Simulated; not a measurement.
**A computed series for TlBr: pressure series**

Start from TlBr in the CsCl type structure (space group Pm-3m, No. 221; a = 3.8395 Å).

Cell and atoms are relaxed at each pressure.

The values are results of LDA (plane waves to 420 eV, PAW, no SOC), not measurements.

```json
[
 {"P (GPa)": "-2.00", "V (Å³/atom)": "30.398"},
 {"P (GPa)": "-0.99", "V (Å³/atom)": "29.211"},
 {"P (GPa)": "0.91", "V (Å³/atom)": "27.587"},
 {"P (GPa)": "2.10", "V (Å³/atom)": "26.794"},
 {"P (GPa)": "4.50", "V (Å³/atom)": "25.525"},
 {"P (GPa)": "8.98", "V (Å³/atom)": "23.813"}
]
```

Question: Fit a third-order Birch–Murnaghan equation of state.

Answer: Least squares on P(V) = (3B₀/2)[(V₀/V)^(7/3) − (V₀/V)^(5/3)]·[1 + (3/4)(B₀′ − 4)((V₀/V)^(2/3) − 1)] gives V₀ = 28.30 Å³/atom, B₀ = 34 GPa and B₀′ = 5.1.

Between the base and pressure 2.1 GPa the gap moves from 1.37 eV to 1.19 eV, a mean slope of -83 meV/GPa.

With Tl present, leaving out spin-orbit coupling can change the band edges. Load acts through the strain it causes; cell and atoms are relaxed under it. Whether these cells are dynamically stable was not tested. Competing high-pressure phases were not computed.

The program is a first-principles code.
